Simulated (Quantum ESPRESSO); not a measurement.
**A series of runs on Mg₂Sn₃O₈ (C2/m, 13 atoms in the cell)**

Mg₂Sn₃O₈ is taken in the monoclinic space group C2/m (No. 12), Pearson symbol mS26. Conventional cell: a = 10.7976 Å, b = 6.2675 Å, c = 5.2781 Å, α = γ = 90.00°, β = 110.96°. Mg on 4i sees 3 O at 2.090–2.151 Å and 3 O at 2.376 Å. Sn1 on 2a is coordinated by 6 O at 2.091–2.135 Å (octahedral). Sn2 on 4h is surrounded by 6 O at 2.053–2.150 Å (octahedral). O1 on 4i is coordinated by 2 Sn at 2.053 Å and 1 Mg at 2.090 Å. O2 on 4i is surrounded by 3 Sn at 2.135–2.150 Å and 1 Mg at 2.377 Å. O3 on 8j is coordinated by 2 Sn at 2.091–2.096 Å and 1 Mg at 2.151 Å and 1 Mg at 2.376 Å. (Neighbours: up to the widest gap in distance over summed covalent radii, below 1.35, at either atom; cation-cation and far metal-metal contacts left out.)
(The calculation used a cell of 13 atoms; values per cell refer to that cell.)

Base run A: PBEsol, GBRV 1.5 ultrasoft (PBESOL) pseudopotentials (Quantum ESPRESSO 7.5), self-consistent single point.

Its settings: ecutwfc = 40 Ry; ecutrho = 200 Ry; occupations = fixed; K_POINTS = automatic 3 3 4 0 0 0; nbnd = 63; conv_thr = 1e-10 Ry.

The starting cell comes from a database of computed structures (which also holds hypothetical and non-ambient phases and stackings), without a prior relaxation at this level. In the base run, with a pressure of about -5 GPa the cell is away from its equilibrium volume at this level.

ΔF is the free energy per atom less that of run A. 

Run A gave: pressure (GPa) -4.69; largest force (eV/Å) 0.273; gap on the mesh (eV) 2.023.

Runs:
- B: lattice scaled by 0.97
- C: lattice scaled by 0.97; ecutwfc: 40 Ry → 24 Ry; ecutrho: 200 Ry → 120 Ry
- D: lattice scaled by 0.985
- E: lattice scaled by 0.985; ecutwfc: 40 Ry → 24 Ry; ecutrho: 200 Ry → 120 Ry
- F: lattice scaled by 1.015
- G: lattice scaled by 1.015; ecutwfc: 40 Ry → 24 Ry; ecutrho: 200 Ry → 120 Ry
- H: lattice scaled by 1.03
- I: lattice scaled by 1.03; ecutwfc: 40 Ry → 24 Ry; ecutrho: 200 Ry → 120 Ry
- J: ecutwfc: 40 Ry → 24 Ry; ecutrho: 200 Ry → 120 Ry

Problem. What does run I change against A?

Solution. The free energy rises by 1.26 eV/atom, the pressure goes from -4.69 to -74.76 GPa, the largest force goes from 0.273 to 0.942 eV/Å and the gap on the mesh goes from 2.023 to 1.353 eV.

Problem. What does run B change against A?

Solution. The free energy goes up by 20.0 meV/atom, the pressure goes from -4.69 to 11.61 GPa, the largest force goes from 0.273 to 0.813 eV/Å and the gap on the mesh goes from 2.023 to 2.727 eV.

```csv
run,ΔF (meV/atom),pressure (GPa),largest force (eV/Å),gap on the mesh (eV)
A,0.00,-4.69,0.273,2.023
B,20.0,11.61,0.813,2.727
C,1220.9,-60.92,1.009,2.639
D,-4.0,2.57,0.247,2.362
E,1199.6,-66.79,0.413,2.264
F,27.9,-10.46,0.649,1.710
G,1218.5,-73.28,0.550,1.634
H,76.0,-14.99,0.970,1.424
I,1258.9,-74.76,0.942,1.353
J,1188.6,-70.35,0.165,1.926
```
